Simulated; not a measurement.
Base system: Pb in the fcc (Cu type) structure (space group Fm-3m, No. 225; a = 5.0400 Å; relaxed with 0.1 eV smearing). Axes: x, y, z lie along the cube axes.

Calculations: PBE, PAW, 420 eV (without spin-orbit coupling).

Base values:

```
Property   Result
--------  -------
Band gap     zero
Pressure  0.0 GPa
```

Modification: the cell is stretched by 1.00 % along z with no lateral relaxation; the atoms relax in the strained cell.

**Question.** How does this affect the energy relative to the base?

**Answer.** The energy rises by 0.5 meV/atom.

**Question.** What happens to the band gap?

**Answer.** The band gap remains zero.

**Question.** How does this affect the pressure?

**Answer.** The pressure (mean of the normal stresses, compression positive) goes from zero to -0.4 GPa.

Stability against distortions was not tested.
